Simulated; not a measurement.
Consider GaN in the zinc blende structure (space group F-43m, No. 216).

```
GaN
1.0
    0.00000     2.27440     2.27440
    2.27440     0.00000     2.27440
    2.27440     2.27440     0.00000
N Ga
1 1
Cartesian
  3.41159   3.41159   3.41159
  0.00000   0.00000   0.00000
```

Cartesian axes are those of the cell as printed.

All numbers come from PBE, PAW, 420 eV (without spin-orbit coupling), earlier PAW set.

Free-standing slabs (2 atom(s) a layer) normal to [110] with 15 Å of vacuum; in-plane cell held at bulk.

One change was made to it. Results:

The smallest direct gap hardly moves (1.54 eV against 1.53 eV); the gap character is indirect, Γ–Z (40 % along) → Γ.

### Question
What was done to the base?
A) 6 layers
B) 3 layers
C) 7 layers
D) 1 layer

### Answer
A, 6 layers. For comparison, the gap character in the other runs: 7 layers gives indirect, k = (0, 0.143, 0) in the run's primitive reciprocal basis → Γ; 1 layer gives indirect, U → Γ; 3 layers gives indirect, U → Γ.

Whether these cells are dynamically stable was not tested. This is not the structure that GaN has at room temperature and ambient pressure. Labels are those of the standard path for the cell's own space group.
